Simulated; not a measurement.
Defect migration in TiAl3 (I4/mmm): Al vacancy, neutral cell. These are PBE, PAW (plane waves to 420 eV) values and carry that method's errors.

Settings: 72 host sites, the relaxed PBE lattice, a 2×2×2 k-point mesh shifted by half a step, smearing 0.10 eV, spin-restricted, no image-charge correction. Static, classical nuclei. Forms of the defect that were not tried may lie lower. The start lies 0.24 eV above the lowest site run (PBE).

Barriers: single points on a 3×3×4 k-point mesh shifted by half a step at the bands' geometries.

The step: a nearby Al atom hops onto the vacant site. Atoms about the jump, Cartesian Å from the middle of the jump, before and after:

| atom | x0 | y0 | z0 | x1 | y1 | z1 |
|---|---|---|---|---|---|---|
| Al1 | 0.91 | -0.91 | 0.00 | -0.91 | 0.91 | 0.00 |
| Ti2 | -0.96 | -0.98 | -2.17 | -0.98 | -0.96 | -2.17 |
| Ti3 | 0.98 | 0.96 | 2.17 | 0.96 | 0.98 | 2.17 |
| Al4 | 0.94 | 0.96 | -2.11 | 0.96 | 0.94 | -2.11 |
| Al5 | -0.96 | -0.94 | 2.11 | -0.94 | -0.96 | 2.11 |
| Al6 | -0.96 | -2.87 | -0.01 | -0.92 | -2.84 | 0.00 |
| Al7 | -2.84 | -0.92 | 0.00 | -2.87 | -0.96 | -0.01 |
| Al8 | 0.91 | 2.84 | 0.00 | 0.96 | 2.87 | 0.01 |
| Al9 | 2.87 | 0.96 | 0.01 | 2.84 | 0.91 | 0.00 |

Q: Give the saddle-point geometry and the barrier.

A: 
```
atom      x      y      z
----  -----  -----  -----
Al1    0.01   0.01  -0.01
Ti2   -0.99  -0.99  -2.24
Ti3    1.00   1.00   2.23
Al4    0.96   0.96  -2.28
Al5   -0.95  -0.95   2.27
Al6   -0.90  -2.80  -0.01
Al7   -2.80  -0.89  -0.01
Al8    0.91   2.81   0.00
Al9    2.81   0.91   0.00
```
It lies 0.51 eV above the start and 0.51 eV above the end. The saddle point's order was not checked, and it lies on a symmetry element of the cell, where a band can be held.
